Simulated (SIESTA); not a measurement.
## Several settings converged on NiSi₂ (I4mm, 3 atoms in the cell)

```xyz
3
Lattice="0.0000 2.6969 2.6969 2.6969 0.0000 2.6969 2.6969 2.6969 0.0000" Properties=species:S:1:pos:R:3 pbc="T T T"
Si     1.3484     1.3484     1.3484
Si     4.0453     4.0453     4.0453
Ni     0.0000     0.0000     0.0500
```

Base method: GGA PBE, numerical atomic orbitals DZP, PseudoDojo PBE standard norm-conserving potentials (rewritten from UPF to PSML) (SIESTA).

Base settings: XC.functional = GGA; XC.authors = PBE; potentials = PseudoDojo PBE standard; PAO.BasisSize = DZP; PAO.EnergyShift = 0.01 Ry; MeshCutoff = 350 Ry; kgrid.MonkhorstPack = 5 5 5; OccupationFunction = MP; OccupationMPOrder = 0; ElectronicTemperature = 100 meV.

Core times come from one kind of shared machine, to one figure; runs under 30 s give none.

**The k-point mesh at a smearing width of 0.02 eV**

In this ladder: ElectronicTemperature = 20 meV.

Only quantities that move along the ladder and can be compared are tabulated.

| kgrid.MonkhorstPack | free energy less the last step's (meV/atom) | pressure (GPa) | largest difference of a force vector from the last step's (eV/Å) | core time / last (rough) |
|---|---|---|---|---|
| 4 4 4 | 41.96 | 3.56 | 0.010 | – |
| 5 5 5 | 15.58 | 4.28 | 0.022 | – |
| 6 6 6 | 1.60 | 4.53 | 0.007 | 0.1 |
| 8 8 8 | 1.91 | 3.00 | 0.011 | 0.2 |
| 12 12 12 | 0.54 | 3.46 | 0.002 | 0.3 |
| 17 17 17 | -0.10 | 3.68 | 0.000 | 0.8 |
| 21 21 21 | 0.00 | 3.60 | 0.000 | 1 |

Coarsest kgrid.MonkhorstPack that holds the forces within 0.02 eV/Å of the last step, with all finer ones: 6 6 6, at about 0.1 of the last step's time; the step before is off by 0.022 eV/Å.

Coarsest kgrid.MonkhorstPack that holds the pressure within 0.2 GPa of the last step, with all finer ones: 12 12 12, at about 0.3 of the last step's time; the step before is off by 0.60 GPa.

Coarsest kgrid.MonkhorstPack that holds the free energy within 1 meV/atom of the last step, with all finer ones: 12 12 12, at about 0.3 of the last step's time; the step before is off by 1.9 meV/atom.

**The width of Fermi-Dirac smearing**

In this ladder: kgrid.MonkhorstPack = 8 8 8; OccupationFunction = FD; OccupationMPOrder = default.

Narrow widths need finer meshes than wide ones, so the last steps can hold mesh noise.

Only quantities that move along the ladder and can be compared are tabulated; pressure and forces are left out, as mesh noise rules them at narrow widths.

```csv
ElectronicTemperature,free energy less the last step's (meV/atom)
1000 meV,-594.95
500 meV,-118.11
300 meV,-37.98
200 meV,-14.55
100 meV,0.00
```

Widest ElectronicTemperature that holds the free energy within 5 meV/atom: not settled: the last two steps still differ by 15 meV/atom, over half the tolerance, so the ladder does not show it.

**The SCF threshold**

In this ladder: SCF.DM.Tolerance = default; SCF.DM.Converge = false; SCF.H.Converge = false; SCF.FreeE.Converge = true.

The mesh stays at the base's, so the ladder's end is converged at best in this setting alone.

Only quantities that move along the ladder and can be compared are tabulated.

```csv
SCF.FreeE.Tolerance,pressure (GPa)
1.0E-01 eV,4.38
1.0E-02 eV,4.38
1.0E-03 eV,4.38
1.0E-05 eV,4.27
1.0E-07 eV,4.27
1.0E-10 eV,4.27
1.0E-12 eV,4.27
```

Coarsest SCF.FreeE.Tolerance that holds the pressure within 0.05 GPa of the last step, with all finer ones: 1.0E-05 eV; the step before is off by 0.11 GPa.

On the base run: the starting cell has typed, rounded lattice constants, without a prior relaxation at this level. Its lattice was rescaled by up to half a per cent. One atom was moved a little off its site on purpose. Spin polarisation is off. Values carry the incompleteness of an atom-centred basis. In the base run, with a pressure of about 4 GPa the cell is away from its equilibrium volume at this level.

Left out of this page: 2 runs of the series outside the window shown, repeating another row's setting, or not comparable.
